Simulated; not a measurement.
## AlN: response to strain

Base system: AlN in the zinc blende structure (space group F-43m, No. 216; a = 4.403 Å). Axes: x, y, z lie along the cube axes.

Strains are applied to the cell and any free atomic positions relax.

Calculations: PBE/PAW, no spin-orbit coupling.

Candidates:
(a) strain tensor (xx, yy, zz, yz, xz, xy) = (+1.62, +1.75, −0.43, −0.65, −0.56, −0.38) %
(b) tensor shear ε_xy = −2.45 %
(c) tensor shear ε_yz = +3.77 %
(d) isotropic strain −1.26 %

Notes on the quantities. energy relative to the base: free energy F.

Order them by energy relative to the base, lowest first.

(a) strain tensor (xx, yy, zz, yz, xz, xy) = (+1.62, +1.75, −0.43, −0.65, −0.56, −0.38) % (+8.6 meV/atom), (d) isotropic strain −1.26 % (+9.5 meV/atom), (b) tensor shear ε_xy = −2.45 % (+14 meV/atom), (c) tensor shear ε_yz = +3.77 % (+34 meV/atom)

Whether these cells are dynamically stable was not tested. This is not the structure that AlN has at room temperature and ambient pressure.
